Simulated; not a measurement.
Step 4 of a relaxation of a melt-quenched model of amorphous C64. It is a model cell: composition and starting density were chosen by hand, and all elements were melted together.

```xyz
64
Lattice="8.5743 0.0000 0.0000 0.0000 8.5743 0.0000 0.0000 0.0000 8.5743" Properties=species:S:1:pos:R:3 pbc="T T T"
C      7.1436     6.7872     7.3443
C      8.2200     1.7942     6.9385
C      6.7708     8.2926     7.6641
C      2.7195     4.9432     0.6647
C      6.0360     3.7872     1.8902
C      7.3060     4.0768     1.3931
C      1.9953     8.2280     3.6974
C      1.5952     2.5655     7.8682
C      5.3956     5.5291     0.1638
C      8.4069     6.6247     6.6423
C      7.4964     0.6750     6.7534
C      2.6306     3.2681     4.3534
C      6.9431     0.3042     5.4791
C      6.8380    -0.1940     0.5585
C      7.1989     7.8812     3.3288
C      5.3748     8.5237     7.1604
C      3.3168     3.0598     2.1336
C      7.9889     0.1425     1.1862
C      7.6729     4.9390     0.3407
C      7.5791     7.9536     4.7421
C      3.0614     5.7613     8.0984
C      2.7551     3.0184     5.7480
C      5.7153     8.1851     1.3945
C      3.3313     8.3882     3.0290
C      8.2440     8.3380     2.5261
C      4.6522     7.2025     7.0018
C      0.1873     7.3072     5.3920
C      7.6118     3.0777     3.5013
C      2.7485     2.1471     8.5144
C      3.8266     7.3515     5.8757
C      3.7938     1.7733     7.6502
C      0.3736     1.0978     0.7513
C      5.8491     7.9696     2.7991
C      3.8727     2.2883     6.2577
C      5.0326     2.6433     4.0580
C      4.6257     7.9909     3.5493
C      0.1514     3.0042     4.4817
C      6.1781     3.0461     3.2398
C      4.3902     6.1654     7.9738
C      0.4562     5.2086     0.1221
C      4.5529     0.2617     0.8976
C      0.3810     1.9131     8.1979
C      0.7917     5.9299     7.4556
C      0.3216     2.6346     5.8713
C      5.4825     0.5303     5.6562
C      2.1182     6.1932     7.1092
C      5.0522     4.5158     1.1671
C      1.5544     7.4608     4.9367
C      1.3518     1.1588     1.7705
C      6.7282     5.7593     8.2714
C      2.6853     1.7767     1.4318
C      4.5915     8.1136     4.9452
C      1.3922     4.7373     1.1015
C      8.2258     3.6567     2.3445
C      0.9893     4.0143     2.3716
C      2.4926     6.9042     5.8861
C      3.5267     0.5802     1.8036
C      4.9207     1.9411     5.3688
C      1.5712     2.9318     6.4934
C      3.7359     3.0277     3.5276
C      3.6984     4.2227     1.3509
C      1.3482     3.5379     3.7671
C      4.5963     0.7458     8.1221
C      1.0309     0.2383     2.8233
```

Method: PBE-D3(BJ), scalar-relativistic without spin-orbit coupling (plane waves to 420 eV, PAW). Sampling: one k-point at (1/4, 1/4, 1/4); Fermi-Dirac width 0.05 eV; no spin polarisation.

Q: Predict the force on each atom.

A: 
| atom | Fx | Fy | Fz |
|---|---|---|---|
| C1 | 0.28 | 0.13 | 0.00 |
| C2 | 0.02 | 0.20 | -0.05 |
| C3 | 0.10 | -0.17 | -0.10 |
| C4 | -0.12 | -0.10 | -0.19 |
| C5 | 0.15 | 0.21 | 0.12 |
| C6 | 0.07 | 0.09 | 0.06 |
| C7 | -0.10 | 0.12 | 0.10 |
| C8 | -0.07 | -0.39 | 0.02 |
| C9 | 0.14 | 0.10 | 0.11 |
| C10 | -0.08 | -0.12 | 0.28 |
| C11 | 0.00 | -0.15 | 0.22 |
| C12 | -0.11 | -0.11 | 0.02 |
| C13 | -0.07 | -0.15 | 0.00 |
| C14 | -0.01 | -0.10 | -0.01 |
| C15 | 0.16 | 0.02 | 0.13 |
| C16 | -0.04 | -0.19 | 0.01 |
| C17 | 0.09 | 0.63 | -0.01 |
| C18 | -0.08 | 0.15 | 0.00 |
| C19 | -0.14 | 0.09 | -0.04 |
| C20 | -0.01 | 0.06 | -0.21 |
| C21 | 0.02 | 0.01 | -0.23 |
| C22 | -0.14 | 0.04 | 0.05 |
| C23 | 0.02 | -0.04 | -0.02 |
| C24 | 0.18 | 0.07 | -0.18 |
| C25 | -0.08 | 0.02 | 0.08 |
| C26 | -0.33 | -0.03 | 0.23 |
| C27 | 0.18 | 0.22 | -0.07 |
| C28 | 0.06 | -0.11 | 0.06 |
| C29 | 0.02 | -0.01 | 0.05 |
| C30 | -0.08 | 0.09 | 0.02 |
| C31 | 0.00 | 0.10 | -0.22 |
| C32 | 0.00 | 0.07 | -0.06 |
| C33 | 0.03 | 0.03 | -0.09 |
| C34 | 0.06 | 0.01 | -0.02 |
| C35 | -0.05 | 0.02 | -0.08 |
| C36 | -0.22 | -0.04 | 0.02 |
| C37 | -0.08 | 0.26 | -0.03 |
| C38 | 0.06 | -0.08 | -0.07 |
| C39 | 0.19 | 0.23 | -0.19 |
| C40 | 0.00 | -0.01 | -0.04 |
| C41 | -0.03 | 0.00 | 0.02 |
| C42 | 0.04 | 0.07 | -0.01 |
| C43 | -0.16 | -0.03 | 0.00 |
| C44 | -0.18 | 0.05 | -0.01 |
| C45 | 0.17 | -0.15 | -0.17 |
| C46 | 0.07 | -0.03 | -0.02 |
| C47 | -0.06 | 0.30 | -0.02 |
| C48 | -0.05 | -0.40 | -0.17 |
| C49 | 0.27 | 0.08 | -0.17 |
| C50 | -0.23 | -0.04 | 0.11 |
| C51 | -0.31 | -0.32 | 0.03 |
| C52 | 0.11 | 0.27 | 0.09 |
| C53 | 0.13 | 0.11 | -0.03 |
| C54 | 0.08 | 0.01 | -0.02 |
| C55 | -0.18 | 0.02 | 0.00 |
| C56 | -0.06 | -0.17 | 0.23 |
| C57 | -0.09 | -0.03 | -0.03 |
| C58 | -0.10 | 0.06 | -0.02 |
| C59 | 0.10 | -0.10 | -0.31 |
| C60 | 0.18 | -0.14 | -0.04 |
| C61 | 0.13 | -0.50 | 0.22 |
| C62 | 0.13 | -0.22 | 0.32 |
| C63 | -0.08 | 0.12 | 0.30 |
| C64 | 0.08 | -0.12 | 0.01 |
(forces in eV/Å)
